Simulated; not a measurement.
Given:

End structure of the (100) surface of 3C silicon carbide (2x1 dimers with OH on every atom; a constructed slab, bottom: dihydride, held):

```
CELL_PARAMETERS angstrom
      0.00000     6.19426     0.00000
     -3.09713     0.00000     0.00000
      0.00000     0.00000    30.00000
ATOMIC_POSITIONS crystal
  C  0.25000 0.00000 0.34880
  C  0.75000 0.00000 0.34880
  Si 0.25000 0.50000 0.38530
  Si 0.75000 0.50000 0.38530
  C  0.99959 0.50000 0.42168
  C  0.50041 0.50000 0.42168
  Si 0.99804 0.00000 0.45818
  Si 0.50196 0.00000 0.45818
  C  0.25000 0.00047 0.49411
  C  0.75000 0.99964 0.49522
  Si 0.25000 0.50074 0.53019
  Si 0.75000 0.49953 0.53226
  C  0.99826 0.50038 0.56785
  C  0.50174 0.50038 0.56785
  Si 0.06188 0.00110 0.60094
  Si 0.43812 0.00110 0.60094
  H  0.39014 0.00000 0.32468
  H  0.10986 0.00000 0.32468
  H  0.89014 0.00000 0.32468
  H  0.60986 0.00000 0.32468
  O  0.97107 0.03457 0.65321
  H  0.95853 0.75544 0.66799
  O  0.52893 0.03457 0.65321
  H  0.54147 0.75544 0.66799
```

Model: 24-atom slab, C8H6O2Si8, 10.5 Å thick at the start with caps and adatoms (thin: gaps and levels are the slab's own), 4x8x1 mesh, Fermi-Dirac 0.025 eV, dipole correction, 8 atoms held, the rest relaxed; symmetry of the start imposed; no spin, no spin-orbit, no U.

**Question.** Give the gap of the slab on its k-mesh at the level PBE.

**Answer.** 1.40 eV

**Question.** Estimate the highest filled level below the top vacuum level that PBE returns for this input.

**Answer.** 4.78 eV
